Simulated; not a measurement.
Start from GaCuSe2 in the chalcopyrite structure (space group I-42d, No. 122; a = 5.508 Å, c = 10.962 Å). Axes: x, y, z lie along a, b, c of the conventional cell.

The values are results of LDA (PAW, no SOC), not measurements.

One thing is altered: uniaxial strain ε_xx = −3.00 %, all other strain components held at zero, atoms relaxed at fixed cell.

Problem. Predict the stress tensor and what it implies for the stiffness.

Solution. Stress of the strained cell less that of the base (GPa, compression positive):
```
   3.32    0.00    0.00
   0.00    2.14    0.00
   0.00    0.00    2.13
```

Then −Δσ_ii/ε with ε = -0.0300 gives secant stiffness values (nonlinear terms included at this strain): C11 ≈ 111 GPa, C12 ≈ 71 GPa and C13 ≈ 71 GPa.

As a check, the harmonic strain energy −½ V₀ Δσ:ε is 6.5 meV/atom; the computed energy rise is 6.4 meV/atom.

No phonon test of stability was made. All final runs are without spin polarisation.
